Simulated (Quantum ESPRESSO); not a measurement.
# Several settings converged on TlIO3 (R3m, 5 atoms in the cell)

```
TlIO3
1.0
    3.16025    -1.82457     2.66340
    0.00000     3.64914     2.66340
   -3.16025    -1.82457     2.66340
Tl I O
1 1 3
Direct
  0.00875   0.00875   0.00875
  0.50186   0.50186   0.50186
  0.90328   0.46189   0.46189
  0.46189   0.90328   0.46189
  0.46189   0.46189   0.90328
```

Base method: LDA (PZ), GBRV 1.5 ultrasoft (LDA) pseudopotentials (plane waves; Quantum ESPRESSO 7.5).

Base settings: ecutwfc = 40 Ry; ecutrho = 200 Ry; occupations = smearing; smearing = fd; degauss = 0.00147 Ry; potentials = {Tl: tl_lda_v1.2.uspp.F.UPF, I: i_lda_v1.uspp.F.UPF, O: o_lda_v1.2.uspp.F.UPF}; K_POINTS = automatic 3 3 3 0 0 0; conv_thr = 1e-10 Ry; mixing_beta = 0.5.

Core times come from one kind of shared machine, to one figure; runs under 30 s give none.

**Zone-centre phonons against the cutoff**

In this ladder: occupations = fixed; smearing = default; degauss = default; nbnd = 27; ph.x.tr2_ph = 1e-14; ph.x.fildyn = dyn.G; ph.x.epsil = true; dynmat.x.fildyn = dyn.G; dynmat.x.asr = crystal. Moved along: ecutrho.

The mesh stays at the base's, so the ladder's end is converged at best in this setting alone.

Frequencies are those of the unrelaxed cell, without the LO-TO term of polar crystals; negative ones are imaginary. The times do not rise steadily with the cutoff, so they are no guide to its cost.

Only quantities that move along the ladder and can be compared are tabulated.

```csv
ecutwfc,highest zone-centre frequency (cm⁻¹),lowest optical frequency (cm⁻¹),largest Born charge (mean of the diagonal) (e),mean ε∞,core time / last (rough)
20 Ry,752.7,34.5,4.286,4.343,0.2
24 Ry,712.8,-32.9,4.136,4.347,0.5
34 Ry,729.4,-17.1,4.157,4.329,0.4
40 Ry,730.1,-17.3,4.171,4.330,1
```

State of the largest Born charge (mean of the diagonal) at the end of the ladder: still drifting one way, by 0.035 e over the last two steps, so the last step is no safe reference.

Coarsest ecutwfc that holds the lowest optical frequency within 10 cm⁻¹ of the last step, with all finer ones: 34 Ry; the step before is off by 16 cm⁻¹.

Coarsest ecutwfc that holds the mean ε∞ within 0.01 of the last step, with all finer ones: 34 Ry; the step before is off by 0.018.

**The force threshold of a relaxation**

On TlIO3 (R3m, 5 atoms in the cell): the Tl atom moved by 0.15 angstrom along the threefold axis, which keeps the R3m symmetry.

In this ladder: calculation = relax; tprnfor = default; tstress = default.

The mesh stays at the base's, so the ladder's end is converged at best in this setting alone.

Only quantities that move along the ladder and can be compared are tabulated.

```tsv
forc_conv_thr	free energy less the last step's (meV/atom)	largest force left (eV/Å)	relaxation steps	core time / last (rough)
0.0078 Ry/bohr	0.15	0.1079	3	0.3
0.0019 Ry/bohr	0.00	0.0168	4	0.4
0.00078 Ry/bohr	0.00	0.0168	4	0.5
3.9e-05 Ry/bohr	0.00	0.0002	6	1
```

Coarsest forc_conv_thr that holds the free energy within 0.05 meV/atom of the last step, with all finer ones: 0.0019 Ry/bohr, at about 0.4 of the last step's time; the step before is off by 0.15 meV/atom.

Coarsest forc_conv_thr that leaves no force above 0.02 eV/Å, with all finer ones: 0.0019 Ry/bohr.

On the base run: the starting cell comes from a database of computed structures (which also holds hypothetical and non-ambient phases and stackings), without a prior relaxation at this level. Its lattice was rescaled by up to half a per cent. In the base run, with a pressure of about -3 GPa the cell is away from its equilibrium volume at this level.
